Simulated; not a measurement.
Worked example: self-consistent single point of CaO (Fm-3m, 2 atoms in the cell) in the unnamed code.

Computed with PBEsol, default PAW files made with PBE (plane waves; the unnamed code).

```
CELL_PARAMETERS angstrom
      0.00000     2.40500     2.40500
      2.40500     0.00000     2.40500
      2.40500     2.40500     0.00000
ATOMIC_POSITIONS crystal
  Ca 0.00000 0.00000 0.00000
  O  0.50000 0.50000 0.50000
```

Reference input (self-consistent single point, DFT, PBE, plane waves, default PAW files): kpoints.mp_grid.grid = 12 12 12; hamiltonian.xc = pbe; hamiltonian.pseudopotentials = {kind: paw} (the program's default PAW files); scf.occupations.method = fermi_dirac; scf.occupations.width = 0.05 eV. This run's input differs from it in these lines:

Unnamed-code input:
```diff
@@ -11,3 +11,3 @@
 hamiltonian:
-  xc: pbe
+  xc: pbesol
   pseudopotentials: { kind: paw }
```

Log, with long lists cut:

```
SCF iter   1: F=—  HF=-2358.111481 eV  |F-HF|=—  |Δ(HF+E_count)|=         —  Δρ=1.41e-2  dr2=4.96e-2  ethr=1.77e-3  ⟨swp⟩=7.1  Hψ=6014  notcnv=0
all-band conjugate gradients solve this SCF's bands
preconditioner: auto → none
SCF iter   2: F=—  HF=-2358.098320 eV  |F-HF|=—  |Δ(HF+E_count)|=   1.32e-2  Δρ=2.40e-3  dr2=1.69e-3  ethr=3.10e-4  ⟨swp⟩=2.2  Hψ=1813  notcnv=0
SCF iter   3: F=—  HF=-2358.098017 eV  |F-HF|=—  |Δ(HF+E_count)|=   3.03e-4  Δρ=6.52e-4  dr2=5.60e-5  ethr=1.06e-5  ⟨swp⟩=2.9  Hψ=1540  notcnv=0
SCF iter   4: F=—  HF=-2358.098032 eV  |F-HF|=—  |Δ(HF+E_count)|=   1.43e-5  Δρ=1.21e-4  dr2=3.63e-6  ethr=3.50e-7  ⟨swp⟩=1.0  Hψ=864  notcnv=0
iter 5 did not close the SCF: its close was put off for the readings that it lacked (scf_convergence_deferred on its scf_iter line)
SCF iter   5: F=-2358.098032 eV  HF=-2358.098032 eV  |F-HF|=5.28e-9  |Δ(HF+E_count)|=   1.04e-7  Δρ=6.94e-6  dr2=3.30e-9  ethr=2.27e-8  ⟨swp⟩=2.8  Hψ=1167  notcnv=0
SCF iter   6: F=-2358.098032 eV  HF=-2358.098032 eV  |F-HF|=1.62e-10  |Δ(HF+E_count)|=   4.52e-9  Δρ=1.16e-6  dr2=2.46e-10  ethr=2.06e-11  ⟨swp⟩=1.2  Hψ=2626  notcnv=0
SCF 1 converged in 6 iterations: F = -2358.098032 eV  dr2 = 2.46e-10
Free energy (F): -2358.098032 eV
Internal energy: -2358.098032 eV  (E = F + TS)
E sigma→0 (E₀):  -2358.098032 eV
Fermi energy:    9.318911 eV
--- Forces (eV/Å), atoms counted from 1 ---
  atom   1  Ca    -0.00000000     0.00000000     0.00000000
  atom   2  O      0.00000000    -0.00000000    -0.00000000
--- Stress (GPa, compression-positive) ---
       -2.929419      -0.000000      -0.000000
       -0.000000      -2.929419      -0.000000
        0.000000      -0.000000      -2.929419
  P = ⅓ Tr σ = -2.9294 GPa (-29.294 kbar)
  The stress holds the Pulay correction. Without it, at fixed plane waves, as pw.x and ABINIT print it: P = -3.3741 GPa
```

The run converged in 6 iterations. Against the reference run the pressure goes from 1.41 to -2.93 GPa and the gap on the mesh goes from 3.656 to 3.557 eV. The full log also holds: “iter 5 did not close the SCF: its close was put off for the readings that it lacked (scf_convergence_deferred on its scf_iter line)”.

The starting cell has typed, rounded lattice constants, without a prior relaxation at this level. The unnamed code's pressure includes its estimate of the finite-basis (Pulay) stress.
